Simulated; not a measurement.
## Nb₂O₅ (C2/c, No. 15, 14 atoms in the cell; start mp-604)

Level of theory: LDA (plane waves, PAW).

Settings: plane-wave cutoff 500 eV, 10×10×8 k mesh (along the axes of the cell as run), gaussian smearing 0.02 eV, no spin polarisation, scalar-relativistic PAW data made under PBE.

Cell (relaxed at this level):

Space group C2/c (No. 15); a = 12.7171 Å, b = 4.8352 Å, c = 5.4872 Å, α = γ = 90.00°, β = 104.99°

```json
[
 {"atom": "Nb", "site": "8f", "symmetry": "1", "x": "0.1399", "y": "0.2402", "z": "0.2537"},
 {"atom": "O", "site": "8f", "symmetry": "1", "x": "0.2062", "y": "0.0723", "z": "0.6277"},
 {"atom": "O", "site": "4e", "symmetry": "2", "x": "0.0000", "y": "0.0987", "z": "0.2500"},
 {"atom": "O", "site": "8f", "symmetry": "1", "x": "0.3905", "y": "0.0531", "z": "0.0293"}
]
```
(The calculation used a cell of 14 atoms; values per cell refer to that cell.)

band gap: 2.64 eV (on the SCF k mesh)

Note: the relaxation could not lower the start's symmetry, so the cell can be a saddle point above a distorted one.

Spin–orbit coupling is not included.

The computed numbers hold no vibrational or temperature effects.

It cost about 29 core-minutes (a rough figure) of CPU time.

A start named mp-… is a Materials Project structure, which need not be a measured phase.

The program is a quantum-chemistry and plane-wave code.
